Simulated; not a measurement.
Bi2Te2Se (R-3m, No. 166, 5 atoms in the cell; start mp-29666) was calculated with LDA (plane waves, PAW).

Settings: plane-wave cutoff 520 eV, 10×10×10 k mesh, Fermi–Dirac smearing 0.01 eV, scalar-relativistic PAW data made under PBE.

Cell (relaxed at this level):

```yaml
crystal:
  lattice:
    - [2.13082, 1.23023, 9.78589]
    - [-2.13082, 1.23023, 9.78589]
    - [0.00000, -2.46046, 9.78589]
  atoms:
    - { symbol: Bi, position: [0.60518, 0.60518, 0.60518] }
    - { symbol: Bi, position: [0.39482, 0.39482, 0.39482] }
    - { symbol: Te, position: [0.21197, 0.21197, 0.21197] }
    - { symbol: Te, position: [0.78803, 0.78803, 0.78803] }
    - { symbol: Se, position: [0.00000, 0.00000, 0.00000] }
```

Problem. What does this level give for the band gap and bulk modulus B0?

Solution. 
- band gap = 0.07 eV (on the SCF k mesh)
- bulk modulus B0 = 40.8 GPa

Note: the relaxation could not lower the start's symmetry, so the cell can be a saddle point above a distorted one; the bulk modulus is −V dP/dV from two relaxed cells at ±2 % in volume.

Spin–orbit coupling is not included; in Bi2Te2Se, a topological insulator, it inverts the band edges at Γ and opens a gap of a different nature, so the 0.07 eV here should not be compared with measured gaps.

It cost very roughly 8 core-minutes of CPU time.

A start named mp-… is a Materials Project structure, which need not be a measured phase.
